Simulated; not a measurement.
Start from PtSe2 in the CdI2 type structure (space group P-3m1, No. 164; a = 3.739 Å, c = 4.635 Å; layered; relaxed with 0.1 eV smearing).

All numbers come from PBEsol-D3(BJ) (PAW, scalar-relativistic without spin-orbit coupling).

For the base:

- Pressure: 0.0 GPa
- Band gap: zero

One thing is altered: the cell is scaled by 0.9700 in all directions; the atoms relax in the strained cell.

### Question
Predict the new energy relative to the base.

### Answer
The energy grows by 54 meV/atom.

### Question
Estimate the effect on the pressure.

### Answer
The pressure (mean of the normal stresses, compression positive) goes from zero to 11.7 GPa.

### Question
How does this affect the largest internal atomic displacement?

### Answer
The largest internal atomic displacement amounts to 0.064 Å.

### Question
What does the calculation give for the band gap after the change?

### Answer
The band gap remains zero.

No phonon test of stability was made. All final runs are without spin polarisation.
